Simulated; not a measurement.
Here is the system:

```yaml
crystal:
  lattice:
    - [0.00000, 3.10317, 3.10317]
    - [3.10317, 0.00000, 3.10317]
    - [3.10317, 3.10317, 0.00000]
  atoms:
    - { symbol: Zn, position: [0.50000, 0.50000, 0.50000] }
    - { symbol: Te, position: [0.25000, 0.25000, 0.25000] }
```

Calculation: r2SCAN with spin-orbit coupling, rigid bands (plane waves, PAW). Condition of this run: hydrostatic pressure -2 GPa (the target of the relaxation). How the cell was made: cell and atoms relaxed with r2SCAN, then loaded as said.

Problem. What conductivity effective mass do dilute electrons have at 300 K?

Solution. 0.108 mₑ.

Problem. What conductivity effective mass do dilute holes have at 300 K?

Solution. 0.52 mₑ.

Problem. And the band gap?

Solution. 1.30 eV at this level; semilocal functionals usually fall short of the measured gap.

Rigid bands, one relaxation time for all states, no polarons.
